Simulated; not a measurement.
**A computed series for CdSe: point defects**

The parent structure is a 16-atom supercell of CdSe in the zinc blende structure (space group F-43m, No. 216; a = 6.133 Å) at its relaxed geometry.

One neutral defect a cell, atoms relaxed at fixed cell.

Computed with r2SCAN (PAW, no SOC).

| change | largest displacement of a host atom from its site in the perfect cell | pressure |
|---|---|---|
| perfect supercell | – | 0.0 GPa |
| Ge on a Se site | 0.04 Å | 0.1 GPa |
| Ru on a Se site (arrangement A) | 0.06 Å | 0.6 GPa |
| Ru on a Se site, symmetric start (arrangement B) | 0.03 Å | 0.6 GPa |

The magnetic state is the one reached from the starting moments; the real material's order can differ, and small cells can't hold many antiferromagnetic ones. In so small a cell the defect repeats every few ångströms: this is an ordered compound, not a dilute defect. A case with no gap was solved on a k-mesh chosen for an insulator, which is coarse for it. Defects with a symmetric start kept the site's symmetry and may sit on a saddle; the others started slightly shaken.
